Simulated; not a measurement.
A computed series for AlN: carrier doping

The parent structure is AlN in the wurtzite structure (space group P6_3mc, No. 186; a = 3.1136 Å, c = 4.9832 Å).

Carriers are added at fixed cell with a uniform background, and the atoms are relaxed within it at each doping, so the gap shifts include their displacement. All runs are non-spin-polarised; magnetism of the doped holes was not tried; the Fermi–Dirac width is that of 300 K.

Method: PBEsol, PAW, cutoff 420 eV, scalar-relativistic without spin-orbit coupling, earlier PAW set.

Notes on the quantities. Fermi level from band edge: Fermi level relative to the doped band's edge (positive inside the band; to 0.05 eV).

```csv
change,gap between the host's bands,Fermi level from band edge
undoped,4.10 eV,–
electrons 1.5×10^21 cm⁻³,4.08 eV,+0.85 eV
electrons 7.0×10^21 cm⁻³,4.06 eV,+1.20 eV
electrons 1.0×10^22 cm⁻³,4.05 eV,+1.30 eV
electrons 2.0×10^22 cm⁻³,4.03 eV,+1.55 eV
holes 1.5×10^21 cm⁻³,4.13 eV,+0.20 eV
holes 7.0×10^21 cm⁻³,4.25 eV,+0.40 eV
holes 1.0×10^22 cm⁻³,4.32 eV,+0.45 eV
holes 2.0×10^22 cm⁻³,4.56 eV,+0.60 eV
```

Carriers are added with a uniform compensating background; total energy and stress of such cells depend on the potential's zero and are not compared; many-body gap narrowing is missing at this level. Stability against distortions was not tested.
